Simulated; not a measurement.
TeO₂ (P4₁2₁2, No. 92, 12 atoms in the cell; start mp-561224)

The numbers are results of LDA (PAW), not measurements.

Settings: plane-wave cutoff 520 eV, 8×8×6 k mesh (along the axes of the cell as run), Fermi–Dirac smearing 0.01 eV, scalar-relativistic PAW data made under PBE.

Cell (relaxed at this level):

```yaml
crystal:
  lattice:
    - [4.74259, 0.00000, 0.00000]
    - [0.00000, 4.74337, 0.00000]
    - [0.00000, 0.00000, 7.37440]
  atoms:
    - { symbol: Te, position: [0.73680, 0.51322, 0.37500] }
    - { symbol: Te, position: [0.76320, 0.48678, 0.87500] }
    - { symbol: Te, position: [0.23680, 0.98678, 0.62500] }
    - { symbol: Te, position: [0.26320, 0.01322, 0.12500] }
    - { symbol: O, position: [0.49840, 0.13949, 0.93167] }
    - { symbol: O, position: [0.00160, 0.86051, 0.43167] }
    - { symbol: O, position: [0.99840, 0.36051, 0.06833] }
    - { symbol: O, position: [0.50160, 0.63949, 0.56833] }
    - { symbol: O, position: [0.38957, 0.24832, 0.31833] }
    - { symbol: O, position: [0.11043, 0.75168, 0.81833] }
    - { symbol: O, position: [0.88957, 0.25168, 0.68167] }
    - { symbol: O, position: [0.61043, 0.74832, 0.18167] }
```

```yaml
band_gap: 2.94 eV
smallest_direct_gap_on_the_k_points_sampled: 3.07 eV
"Γ–Γ gap": 3.71 eV
```

Spin–orbit coupling is not included.

Cost on a shared machine: around 110 core-seconds (rough).

A start named mp-… is a Materials Project structure, which need not be a measured phase.
